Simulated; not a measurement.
K3Sb, response to strain

Take K₃Sb (space group P6_3/mmc, No. 194; a = 6.015 Å, c = 10.677 Å) as the base. Axes: x lies along a and z along c of the hexagonal cell.

Strains are applied to the cell and any free atomic positions relax.

Method: Kohn–Sham DFT with the PBEsol functional, run with PAW and 420 eV plane waves, no spin-orbit coupling.

Notes on the quantities. pressure: mean of the normal stresses, compression positive.

```tsv
case	pressure	smallest direct gap	band gap	electron mass	volume per atom
base	0.00 GPa	0.46 eV	0.43 eV	0.091 mₑ along c, 0.13 mₑ across (at Γ)	41.81 Å³
uniaxial strain ε_zz = +0.75 %	-0.09 GPa	0.44 eV	0.41 eV	0.090 mₑ along z, 0.12 mₑ across (at Γ)	42.13 Å³
uniaxial strain ε_zz = +1.50 %	-0.17 GPa	0.41 eV	0.38 eV	0.089 mₑ along z, 0.12 mₑ across (at Γ)	42.44 Å³
uniaxial strain ε_zz = +2.25 %	-0.25 GPa	0.39 eV	0.36 eV	0.088 mₑ along z, 0.12 mₑ across (at Γ)	42.76 Å³
uniaxial strain ε_zz = +3.00 %	-0.32 GPa	0.37 eV	0.34 eV	0.086 mₑ along z, 0.11 mₑ across (at Γ)	43.07 Å³
```

Spin-orbit coupling, missing from the scalar runs, can matter with Sb. Masses are band curvatures over ±0.01 Å⁻¹ around the edge. Whether these cells are dynamically stable was not tested.
